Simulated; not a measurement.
## One base run on SnS (Cmcm, 4 atoms in the cell) and variants with one or two settings moved

```
CELL_PARAMETERS angstrom
      2.02579    -5.84209     0.00000
      2.02579     5.84209     0.00000
      0.00000     0.00000     4.05146
ATOMIC_POSITIONS crystal
  Sn 0.87178 0.12822 0.75000
  Sn 0.12822 0.87178 0.25000
  S  0.65387 0.34613 0.75000
  S  0.34613 0.65387 0.25000
```

Base run A: PBE0, default PAW files made with PBE, self-consistent single point.

Its settings: basis.ecutwfc = 420 eV; kpoints.mp_grid.grid = 5 5 4; kpoints.mp_grid.shift = 0.5 0.5 0.5; hamiltonian.xc = pbe0; hamiltonian.pseudopotentials = {kind: paw} (the program's default PAW files); scf.occupations.method = gaussian; scf.occupations.width = 0.01 eV.

The starting cell comes from a database of computed structures (which also holds hypothetical and non-ambient phases and stackings), without a prior relaxation at this level. Its lattice was rescaled by a random factor within 2.5 % of one. The program's pressure includes its estimate of the finite-basis (Pulay) stress. Another mesh or the band path of this cell gives a smaller gap, so this value is not converged in the mesh.

ΔF is the free energy per atom less that of run A. A dash stands where there is no value to compare (another energy zero or no entropy term, no result, no spin, no clean gap, or a mesh too coarse for one). Total energies depend on the potentials, the functional and any Hubbard or dispersion term, so they are compared only between runs that share all of them.

Run A gave: pressure (GPa) 1.43; largest force (eV/Å) 0.188; gap on the mesh (eV) 1.782.

Runs:
- B: hamiltonian.xc: pbe0 → pbesol [PBEsol]
- C: hamiltonian.xc: pbe0 → hse06 [HSE06]
- D: kpoints.mp_grid.shift: 0.5 0.5 0.5 → 0 0 0.5
- E: scf.convergence.dr2_threshold: default (1e-07 eV) → 0.001 eV
- F: scf.mixing.preconditioner: default (the program chose none) → local_kerker
- G: scf.exx.singularity: default → gygi_baldereschi

Question: What does run C change against A?

Answer: The pressure hardly changes (1.43 to 1.40 GPa), the largest force goes from 0.188 to 0.206 eV/Å and the gap on the mesh goes from 1.782 to 1.186 eV.

Question: What does run G change against A?

Answer: The pressure moves little (1.43 to 1.37 GPa), the largest force hardly changes (0.188 to 0.190 eV/Å) and the gap on the mesh goes from 1.782 to 1.800 eV.

Question: What does run D change against A?

Answer: The free energy stays essentially unchanged (within 1 meV/atom), the pressure stays at 1.43 GPa, the largest force stays at 0.188 eV/Å and the gap on the mesh goes from 1.782 to 2.155 eV.

```json
[
 {"run": "A", "ΔF (meV/atom)": "0.00", "pressure (GPa)": "1.43", "largest force (eV/Å)": "0.188", "gap on the mesh (eV)": "1.782"},
 {"run": "B", "ΔF (meV/atom)": "–", "pressure (GPa)": "-0.14", "largest force (eV/Å)": "0.319", "gap on the mesh (eV)": "0.676"},
 {"run": "C", "ΔF (meV/atom)": "–", "pressure (GPa)": "1.40", "largest force (eV/Å)": "0.206", "gap on the mesh (eV)": "1.186"},
 {"run": "D", "ΔF (meV/atom)": "0.07", "pressure (GPa)": "1.43", "largest force (eV/Å)": "0.188", "gap on the mesh (eV)": "2.155"},
 {"run": "E", "ΔF (meV/atom)": "0.00", "pressure (GPa)": "1.43", "largest force (eV/Å)": "0.188", "gap on the mesh (eV)": "1.782"},
 {"run": "F", "ΔF (meV/atom)": "0.00", "pressure (GPa)": "1.43", "largest force (eV/Å)": "0.188", "gap on the mesh (eV)": "1.782"},
 {"run": "G", "ΔF (meV/atom)": "–", "pressure (GPa)": "1.37", "largest force (eV/Å)": "0.190", "gap on the mesh (eV)": "1.800"}
]
```

Keys are those of the program.
